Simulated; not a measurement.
An input for (KF)6/(AgCl)6 rock salt (001) superlattice on KF:

Input:
```yaml
crystal:
  lattice:
    - [3.8325188, 0.0, 0.0]
    - [0.0, 3.8325188, 0.0]
    - [0.0, 0.0, 33.489]
  atoms:
    - { symbol: K, position: [0.0, 0.0, 0.0] }
    - { symbol: F, position: [0.5, 0.5, 0.0] }
    - { symbol: K, position: [0.5, 0.5, 0.0809221] }
    - { symbol: F, position: [0.0, 0.0, 0.0809221] }
    - { symbol: K, position: [0.0, 0.0, 0.1618442] }
    - { symbol: F, position: [0.5, 0.5, 0.1618442] }
    - { symbol: K, position: [0.5, 0.5, 0.2427663] }
    - { symbol: F, position: [0.0, 0.0, 0.2427663] }
    - { symbol: K, position: [0.0, 0.0, 0.3236884] }
    - { symbol: F, position: [0.5, 0.5, 0.3236884] }
    - { symbol: K, position: [0.5, 0.5, 0.4046105] }
    - { symbol: F, position: [0.0, 0.0, 0.4046105] }
    - { symbol: Ag, position: [0.0, 0.0, 0.4879438] }
    - { symbol: Cl, position: [0.5, 0.5, 0.4879438] }
    - { symbol: Ag, position: [0.5, 0.5, 0.5736884] }
    - { symbol: Cl, position: [0.0, 0.0, 0.5736884] }
    - { symbol: Ag, position: [0.0, 0.0, 0.6594329] }
    - { symbol: Cl, position: [0.5, 0.5, 0.6594329] }
    - { symbol: Ag, position: [0.5, 0.5, 0.7451775] }
    - { symbol: Cl, position: [0.0, 0.0, 0.7451775] }
    - { symbol: Ag, position: [0.0, 0.0, 0.8309221] }
    - { symbol: Cl, position: [0.5, 0.5, 0.8309221] }
    - { symbol: Ag, position: [0.5, 0.5, 0.9166667] }
    - { symbol: Cl, position: [0.0, 0.0, 0.9166667] }
basis:
  ecutwfc: 420
  ecutrho_ratio: 4
  xc_grid: 2
kpoints:
  mp_grid: { grid: [6, 6, 1] }
hamiltonian:
  xc: pbe
  dispersion: none
  pseudopotentials: { kind: paw }
scf:
  n_extra_bands: 19
  occupations: { method: fermi_dirac, width: 0.01 }
output:
  forces: true
  stress: true
  eigenstates:
    kpoints:
      - [0, 0, 0]
      - [0, 0, 0.5]
      - [0.5, 0.5, 0]
      - [0.5, 0, 0]
      - [0, 0.5, 0]
    e_range: [-4.0, 6.0]
    localisation: true
relax:
  f_tol: 0.02
  max_steps: 60
  cell: { fix: [a, b, angles], stress_tol: 0.08 }
```

The numbers are results of PBE (plane waves to 420 eV, PAW), not measurements. Scalar-relativistic, without spin–orbit coupling. Its k-point mesh 6×6×1, Fermi–Dirac width 0.01 eV.

Q: Write the closing report of this run, without the band table and long remarks, to eight decimals at most.

A: 
```
SCF converged after 6 iterations
Free energy (F): -66117.892264 eV
Harris-Foulkes:  -66117.892264 eV  (|F-HF|=1.16e-10)
Internal energy: -66117.892264 eV  (E = F + TS)
E sigma→0 (E₀):  -66117.892264 eV
Fermi energy:    6.232076 eV
--- Per-component energies (eV) ---
  E_band       = -3121.609373
  E_kinetic    = 6904.896945
  E_local      = -48288.381863  (includes V_loc(G=0)·N_el)
  E_nonlocal   = 1190.908996
  E_hartree    = 21929.290869
  E_xc         = -3037.226632
  E_vxc        = -3737.414653  (∫ρ·V_xc dr)
  E_paw        = -33281.584875  (= ΣΔE_a)
  E_vpaw       = -3050.216939  (= ΣTr[D̂ρ^β])
  E_aug_tail   = 0.014812  (compensation charges beyond the density's cutoff)
  E_ewald      = -11535.810515
  E_smearing   = 0.000000  (= −TS)
  E_closure    = 0.000000  (closes the sum)
  Σ components = -66117.892264   (vs F -66117.892264, Δ=0.00e0)
--- Forces (eV/Å), atoms counted from 1 ---
  atom   1  K      0.00000000     0.00000000     0.00269372
  atom   2  F      0.00000000     0.00000000     0.00181693
  atom   3  K      0.00000000     0.00000000     0.00113172
  atom   4  F      0.00000000     0.00000000    -0.00079644
  atom   5  K     0.00000000     0.00000000    -0.00017876
  atom   6  F     0.00000000     0.00000000    -0.00012590
  atom   7  K     0.00000000     0.00000000     0.00017876
  atom   8  F     0.00000000     0.00000000     0.00012590
  atom   9  K      0.00000000     0.00000000    -0.00113172
  atom  10  F      0.00000000     0.00000000     0.00079644
  atom  11  K      0.00000000     0.00000000    -0.00269372
  atom  12  F      0.00000000     0.00000000    -0.00181693
  atom  13  Ag     0.00000000     0.00000000    -0.00115132
  atom  14  Cl     0.00000000     0.00000000     0.00022684
  atom  15  Ag     0.00000000     0.00000000     0.00058463
  atom  16  Cl     0.00000000     0.00000000    -0.00051824
  atom  17  Ag     0.00000000     0.00000000    -0.00100794
  atom  18  Cl     0.00000000     0.00000000     0.00080684
  atom  19  Ag     0.00000000     0.00000000     0.00100794
  atom  20  Cl     0.00000000     0.00000000    -0.00080684
  atom  21  Ag     0.00000000     0.00000000    -0.00058463
  atom  22  Cl     0.00000000     0.00000000     0.00051824
  atom  23  Ag     0.00000000     0.00000000     0.00115132
  atom  24  Cl     0.00000000     0.00000000    -0.00022684
  max |Σ_I F_I| component: 2.68e-27 eV/Å
--- Stress (GPa, compression-positive) ---
        0.695321       0.000000       0.000000
        0.000000       0.695321       0.000000
        0.000000       0.000000      -0.002877
  P = ⅓ Tr σ = 0.4626 GPa (4.626 kbar)
--- Relaxed structure (6 steps of the walk, 6 accepted, 2 SCFs on fresh bases) ---
  F+E_penalty+E_count = -66117.89226444 eV   max|allowed force component| = 2.694e-3 eV/Å   (the final SCF, on the basis selected at the relaxed cell)
  cell:  # Å, volume = 506.0802 Å³
    - [3.8325188, 0.0, 0.0]
    - [0.0, 3.8325188, 0.0]
    - [0.0, 0.0, 34.45487926]
  atoms:
    - { symbol: K, position: [0.0, 0.0, 0.00618804] }
    - { symbol: F, position: [0.5, 0.5, 0.00493513] }
    - { symbol: K, position: [0.5, 0.5, 0.08408535] }
    - { symbol: F, position: [0.0, 0.0, 0.08440232] }
    - { symbol: K, position: [0.0, 0.0, 0.16298191] }
    - { symbol: F, position: [0.5, 0.5, 0.16288045] }
    - { symbol: K, position: [0.5, 0.5, 0.24162857] }
    - { symbol: F, position: [0.0, 0.0, 0.24173003] }
    - { symbol: K, position: [0.0, 0.0, 0.32052514] }
    - { symbol: F, position: [0.5, 0.5, 0.32020816] }
    - { symbol: K, position: [0.5, 0.5, 0.39842244] }
    - { symbol: F, position: [0.0, 0.0, 0.39967536] }
    - { symbol: Ag, position: [0.0, 0.0, 0.48393439] }
    - { symbol: Cl, position: [0.5, 0.5, 0.48841387] }
    - { symbol: Ag, position: [0.5, 0.5, 0.57455143] }
    - { symbol: Cl, position: [0.0, 0.0, 0.57287966] }
    - { symbol: Ag, position: [0.0, 0.0, 0.65874086] }
    - { symbol: Cl, position: [0.5, 0.5, 0.65958486] }
    - { symbol: Ag, position: [0.5, 0.5, 0.74586963] }
    - { symbol: Cl, position: [0.0, 0.0, 0.74502563] }
    - { symbol: Ag, position: [0.0, 0.0, 0.83005905] }
    - { symbol: Cl, position: [0.5, 0.5, 0.83173083] }
    - { symbol: Ag, position: [0.5, 0.5, 0.92067609] }
    - { symbol: Cl, position: [0.0, 0.0, 0.91619662] }
```

Cost: about 10 core-minutes (a rough figure).
